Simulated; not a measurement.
Results of PBE (plane waves, PAW) for fluorite NiSi2.

Numerical settings: plane-wave cutoff 520 eV, 12×12×12 k mesh, Fermi–Dirac smearing 0.1 eV, perturbation theory, force constants from a 4×4×4 q mesh, no spin polarisation, scalar-relativistic PAW data made under PBE.

Quasi-harmonic isothermal bulk modulus against temperature at zero pressure (zero-point motion included); the last value is withheld.

```
T (K)  isothermal bulk modulus (GPa)
-----  -----------------------------
300                            136.3
400                            133.7
500                            131.0
600                            128.3
700                            125.5
800                                ?
```

Q: Fit a straight line to the rows shown and predict the value at 800 K.

A: Means: 500 K and 130.96 GPa. Σ(T − T̄)(y − ȳ) = -2700.0 and Σ(T − T̄)² = 100000, so the slope is -0.027 GPa/K. At 800 K: 130.96 + (-0.027) × 300 = 122.9 GPa. The run gives 122.7 GPa.

Anharmonicity beyond the change of volume is left out, and so is the electrons' share.

The program is a first-principles code.
